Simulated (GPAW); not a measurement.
# A short convergence ladder for Ni3Al (Pm-3m, 4 atoms in the cell)

```
CELL_PARAMETERS angstrom
      3.58785     0.00000     0.00000
      0.00000     3.58785     0.00000
      0.00000     0.00000     3.58785
ATOMIC_POSITIONS crystal
  Al 0.00000 0.00000 0.00000
  Ni 0.00000 0.50000 0.50000
  Ni 0.50000 0.00000 0.50000
  Ni 0.50000 0.50000 0.00000
```
Moments meant for the start (each program seeds them in its own way; μB, in the order of the atoms Al Ni Ni Ni): 0.0 0.5 0.5 0.5.

Base method: PBE, GPAW PAW datasets PBE (gpaw-data 1.0.1) (plane waves; GPAW).

Base settings: spinpol = true; mode = pw; ecut = 800 eV; xc = PBE; kpts = 4 4 4; mesh shift (steps) = 0 0 0; occupations.name = methfessel-paxton; occupations.width = 0.1 eV; occupations.order = 0; nbands = -8.

**The force threshold of a relaxation**

On Ni3Al (P4mm, 4 atoms in the cell): one atom moved by 0.15 angstrom.

In this ladder: convergence.density = 1e-05 e/electron; optimizer = LBFGS.

The mesh stays at the base's, so the ladder's end is converged at best in this setting alone.

Only quantities that move along the ladder and can be compared are tabulated.

| fmax | largest force left (eV/Å) | relaxation steps |
|---|---|---|
| 0.2 eV/Å | 0.0536 | 4 |
| 0.1 eV/Å | 0.0536 | 4 |
| 0.05 eV/Å | 0.0144 | 5 |
| 0.03 eV/Å | 0.0144 | 5 |
| 0.02 eV/Å | 0.0144 | 5 |
| 0.01 eV/Å | 0.0023 | 6 |
| 0.005 eV/Å | 0.0023 | 6 |
| 0.002 eV/Å | 0.0017 | 12 |
| 0.001 eV/Å | 0.0009 | 17 |

Coarsest fmax that holds the largest force left within 0.02 eV/Å of the last step, with all finer ones: 0.05 eV/Å; the step before is off by 0.053 eV/Å.

On the base run: the starting cell has typed, rounded lattice constants, without a prior relaxation at this level. Its lattice was rescaled by up to half a per cent. The starting moments vanished: the run ended non-magnetic, which need not be the lowest state. Without a gap this mesh is coarse (it stands for a supercell whose shortest vector is 14 Å).
